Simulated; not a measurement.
A 64-atom cell of Ga(P,As) started in the zinc blende structure, site fractions P 0.500, As 0.500, short-range order -0.25 among the nearest mixed sites of the first mixed sublattice (0 is random, a negative value favours unlike neighbours), space group P1 at the end. The mixed sublattice has 32 sites.

The mixing enthalpy is taken against the end members in the zinc blende type, relaxed in the same cell and mesh.

Computed with PBE (plane waves to 420 eV, PAW). Spin–orbit coupling is left out; PBE gaps are too small against experiment. Its k-point mesh 2×2×2 shifted by 0.5, 0.5, 0.5, Fermi–Dirac width 0.01 eV.

```json
[
 {"cell": "GaP", "energy at zero smearing (eV)": "-145265.855"},
 {"cell": "GaAs", "energy at zero smearing (eV)": "-276475.429"},
 {"cell": "Ga2AsP", "energy at zero smearing (eV)": "-210870.251"}
]
```

Question: Work out the mixing enthalpy per mixed site and the interaction parameter Ω of a regular solution.

Answer: With x = 16/32 of the second end member, ΔH = [-210870.251 − 16/32 × (-145265.855) − 16/32 × (-276475.429)] / 32 = 12.2 meV against the separate end members. Ω = ΔH / x(1 − x) = 49 meV.
